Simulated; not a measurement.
Short convergence ladders for Ru (P6_3/mmc, 2 atoms in the cell)

```yaml
crystal:
  lattice:
    - [1.35093, -2.33989, 0.00000]
    - [1.35093, 2.33989, 0.00000]
    - [0.00000, 0.00000, 4.26716]
  atoms:
    - { symbol: Ru, position: [0.33333, 0.66667, 0.25000] }
    - { symbol: Ru, position: [0.66667, 0.33333, 0.75000] }
```

Base method: PBE (plane waves, PAW).

Base settings: basis.ecutwfc = 420 eV; kpoints.mp_grid.grid = 14 14 8; hamiltonian.xc = pbe; hamiltonian.pseudopotentials = {kind: paw} (the program's default PAW files); scf.occupations.method = fermi_dirac; scf.occupations.width = 0.1 eV.

**Zone-centre phonons against the cutoff**

In this ladder: phonons.method = dfpt.

The mesh stays at the base's, so the ladder's end is converged at best in this setting alone.

Frequencies are those of the unrelaxed cell, without the LO-TO term of polar crystals.

Only quantities that move along the ladder and can be compared are tabulated.

```tsv
basis.ecutwfc	highest zone-centre frequency (cm⁻¹)
210 eV	84.6
250 eV	289.1
295 eV	276.9
355 eV	265.4
420 eV	265.5
505 eV	265.2
630 eV	265.2
```

Coarsest basis.ecutwfc that holds the highest zone-centre frequency within 1 cm⁻¹ of the last step, with all finer ones: 355 eV; the step before is off by 12 cm⁻¹.

**The force threshold of a relaxation**

On Ru (P-3m1, 2 atoms in the cell): one atom moved by 0.15 angstrom.

In this ladder: relax = atoms.

The mesh stays at the base's, so the ladder's end is converged at best in this setting alone.

Only quantities that move along the ladder and can be compared are tabulated.

| relax.f_tol | largest force left (eV/Å) | relaxation steps |
|---|---|---|
| 0.2 eV/Å | 0.0349 | 3 |
| 0.1 eV/Å | 0.0349 | 3 |
| 0.05 eV/Å | 0.0349 | 3 |
| 0.03 eV/Å | 0.0001 | 4 |
| 0.02 eV/Å | 0.0001 | 4 |
| 0.01 eV/Å | 0.0001 | 4 |
| 0.005 eV/Å | 0.0001 | 5 |
| 0.001 eV/Å | 0.0001 | 5 |

Coarsest relax.f_tol that holds the largest force left within 0.02 eV/Å of the last step, with all finer ones: 0.03 eV/Å; the step before is off by 0.035 eV/Å.

On the base run: the starting cell has typed, rounded lattice constants, without a prior relaxation at this level. Its lattice was rescaled by up to half a per cent. Spin polarisation is off. In the base run, with a pressure of about 7 GPa the cell is away from its equilibrium volume at this level.

Keys are those of the program.
